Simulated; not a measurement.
Consider a (001) superlattice of 6 double layers of HgSe and 6 of HgTe (both in the zinc blende type), in-plane lattice that of HgTe; the cell holds Hg12Se6Te6. Offsets are the edge of HgTe less that of HgSe.

Levels used, each named beside its values: PBE (plane waves to 420 eV, PAW); HSE06 (plane waves to 420 eV, PAW); HSE06 with spin-orbit coupling (plane waves to 420 eV, PAW). Geometries and values that name no level are of the first. Values not marked SOC have no spin–orbit coupling. Its k-point mesh 7×7×1, Fermi–Dirac width 0.01 eV. HSE06 ran on meshes of its own (4×4×1, 4×4×4, 4×4×3); its edges and gaps are taken over the mesh and over extra points off it, mostly where PBE has its edges.

Task: Predict its period, gap and band alignment.

Result: 
```
Property                                                                                 Result
------------------------------------------------------------------------  ---------------------
period                                                                                  36.96 Å
in-plane lattice vector                                                                 4.705 Å
strain of bulk HgSe held on this lattice, in plane and along the normal   +6.28 %, then -9.41 %
PBE gap of the superlattice over the mesh and listed points off it                      0.05 eV
HSE06 gap of the superlattice over the mesh and listed points off it              under 0.05 eV
HSE06+SOC gap of the superlattice over the mesh and listed points off it          under 0.05 eV
valence offset with the HSE06 line-up                                                  +0.15 eV
```
